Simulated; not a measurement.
## Ti_Zr (monoclinic ZrO2 host)

Method: PBE, PAW (plane waves to 420 eV). Cell: 96 sites, 2×2×2; final energies on a 2×2×2 shifted mesh. Site at the start: the Zr site. Charged cells carry a point-charge image correction with potential alignment at far atoms. Dielectric constants: PBE linear response of the host. These values are not converged in cell size to better than tenths of an eV.  Spin–orbit coupling is left out, and no Hubbard U is applied to the open shells. Each state is the lowest found from its start.

Formation energies E_f are given with the Fermi level at the valence-band maximum. Chemical conditions: O-rich (Δμ(Zr) = -10.26 eV, Δμ(Ti) = -9.14 eV, bounded by anatase TiO2; only phases computed here count, gases as isolated molecules at 0 K); Zr-rich (Δμ(Zr) = 0.00 eV, Δμ(Ti) = -0.15 eV, bounded by Ti3O (P-31c); only phases computed here count, gases as isolated molecules at 0 K). Reference phases: Ti: hcp Ti, Zr: hcp Zr.

```tsv
charge	moment (μB)	point group	largest move off a lattice site (Å)	image correction with alignment (eV)	E_f, O-rich (eV)	E_f, Zr-rich (eV)
+1†	1.0	–	0.13	-0.08	–	–
0	not spin-polarised	C1	0.13	0.00	0.50	1.77
−1	1.0	C1	0.06	0.16	3.64	4.91
```

† Not settled in this cell, so no level is given: charge +1: carriers not clearly localised, level within 0.1 eV of a band edge or past it.

Point groups are those of the whole cell at tolerances of 0.03 and 0.1 Å ("near" where only the looser one holds); none is given for unsettled states.

Transition levels above the valence-band maximum: ε(0/−1) = 3.14 eV. With a charge missing or unsettled, these needn't be thermodynamic levels.

Flagged in the runs: a host whose relaxation on this sampling wasn't shown to rest, a strain field that reaches the edge of the cell.

All states together cost around 3 core-hours (rough).
